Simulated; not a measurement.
CaIr2 under a change: strain tensor (xx, yy, zz, yz, xz, xy) = (−0.45, −0.61, −1.44, +0.45, +0.31, +1.10) %

Take CaIr₂ in the cubic Laves (MgCu2 type) structure (space group Fd-3m, No. 227; a = 7.4855 Å; a cell from a computed database, its experimental status unchecked) as the base. Axes: x, y, z lie along the cube axes.

It is then changed as follows: strain tensor (xx, yy, zz, yz, xz, xy) = (−0.45, −0.61, −1.44, +0.45, +0.31, +1.10) %; the atoms relax in the strained cell.

Method: PBEsol (PAW; 420 eV plane waves; no spin-orbit coupling). Settings: 11×11×11 k-points, 0.05 eV Fermi–Dirac smearing.

```json
[
 {"quantity": "volume per atom", "base": "17.48 Å³", "changed": "17.04 Å³", "shift": "-0.44 Å³"},
 {"quantity": "space group", "base": "Fd-3m (No. 227)", "changed": "P-1 (No. 2)", "shift": "–"},
 {"quantity": "energy relative to the base (free energy F)", "base": "0 meV/atom", "changed": "+9.9 meV/atom", "shift": "+9.9 meV/atom"},
 {"quantity": "pressure (mean of the normal stresses, compression positive)", "base": "0.0 GPa", "changed": "5.0 GPa", "shift": "+5.0 GPa"},
 {"quantity": "band gap", "base": "zero", "changed": "zero", "shift": "–"},
 {"quantity": "stress (xx, yy, zz, yz, xz, xy; compression positive) (rough)", "base": "–", "changed": "(4.6, 4.8, 5.8, -0.8, -0.6, -2.1) GPa", "shift": "–"}
]
```

Final structure:

```
CELL_PARAMETERS angstrom
      0.05277     3.73656     3.70549
      3.73749     0.05783     3.70044
      3.76706     3.76107     0.02826
ATOMIC_POSITIONS crystal
  Ca 0.74985 0.74983 0.75001
  Ca 0.50015 0.50017 0.49999
  Ir 0.12500 0.12500 0.12500
  Ir 0.62500 0.12500 0.12500
  Ir 0.12500 0.12500 0.62500
  Ir 0.12500 0.62500 0.12500
```

Cost of the whole job for the changed cell (relaxation, final SCF and bands): about 10 core-minutes (a rough figure).

Without a gap, meshes like the base's 11×11×11 leave anisotropic stresses uncertain by several tenths of a GPa, and small strain energies with them. Whether these cells are dynamically stable was not tested. The final runs are not spin-polarised.
